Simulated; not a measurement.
**Energy change on adding 2 H to slab B from H2 (gas): levels of theory**

This concerns the energy change on adding 2 H to slab B from H2 (gas). Reaction: cell B + H2 (gas) → cell A. The sign is products less reactants.

A: a slab of Pt (fcc, Fm-3m) cut along (111), 9 atoms, hexagonal cell of 2.81 Å (6.8 Å²), symmetry P-3m1, 15.7 Å thick under 15 Å of vacuum, in-plane vectors held at the crystal's; planes from bottom to top: H | Pt × 7 | H; added, foreign or displaced atoms, above the top plane and below the bottom plane: two times H bound to 3 Pt at 1.86 Å; against B it holds 2 H more, on a cell with one atom a plane. Spin state of A with PBE: run without spin.

B: a slab of Pt (fcc, Fm-3m) cut along (111), 7 atoms, hexagonal cell of 2.81 Å (6.8 Å²), symmetry P-3m1, 13.7 Å thick under 16 Å of vacuum, in-plane vectors held at the crystal's; planes from bottom to top: Pt × 7; all atoms within 0.5 Å of the crystal's sites, so no reconstruction; spin state with PBE: run without spin.

The program with PAW potentials; structures come from PBE relaxations, nuclei static, no net charge. The program runs with its default PAW set. Other levels take these structures. The lattices are those relaxed with PBE, so at other levels the solids can be strained, which adds to the spread. A dispersion term (D3(BJ), or D4 for r2SCAN) was computed beside these levels and is taken off wherever the name lacks it. Spin-orbit coupling is left out. Cell A has symmetry P-3m1 and got no random move, so less symmetric positions, which may lie lower, weren't tried.

```json
[
 {"Level": "PBE", "value (eV)": "-0.84"},
 {"Level": "PBE+D3(BJ)", "value (eV)": "-1.04"},
 {"Level": "LDA", "value (eV)": "?"},
 {"Level": "PBEsol", "value (eV)": "?"},
 {"Level": "RPBE", "value (eV)": "-0.50"},
 {"Level": "r2SCAN+D4", "value (eV)": "-1.05"}
]
```

Question: Complete the blanks.

Answer: 
- LDA, value (eV): -1.67
- PBEsol, value (eV): -1.30

The levels span 1.17 eV, from LDA (-1.67) to RPBE (-0.50).

Rough cost of one single point on cell A, against PBEsol's on the same shared machine and with each level's own mesh and cutoff: r2SCAN about 2 times.
